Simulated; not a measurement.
Response to strain in BP

The reference is BP in the zinc blende structure (space group F-43m, No. 216).

```
CELL_PARAMETERS angstrom
      0.00000     2.27418     2.27418
      2.27418     0.00000     2.27418
      2.27418     2.27418     0.00000
ATOMIC_POSITIONS crystal
  B  0.00000 0.00000 0.00000
  P  0.25000 0.25000 0.25000
```

Cartesian axes are those of the cell as printed.

Strains are applied to the cell and any free atomic positions relax.

Level of theory: plane-wave PAW DFT at the PBE level (unnamed code 420 eV), no spin-orbit coupling.

Notes on the quantities. energy relative to the base: free energy F.

| uniaxial strain ε_zz (%) | energy relative to the base (meV/atom) |
|---|---|
| 0 | 0.0 |
| 0.5 | ? |
| 1 | 1.2 |
| 1.5 | 2.8 |
| 2 | 4.9 |
| 2.5 | 7.6 |
| 3 | 11.0 |

Problem. Fit ΔE = Aε² + Bε³ (ε in %) to the rows shown and predict the withheld row.

Solution. Least squares on the printed values gives A = 1.23 and B = -0.0030 meV/atom (largest residual 0.0 meV/atom); this predicts 0.3 meV/atom, and the run gives 0.3 meV/atom, in agreement.

No phonon test of stability was made.
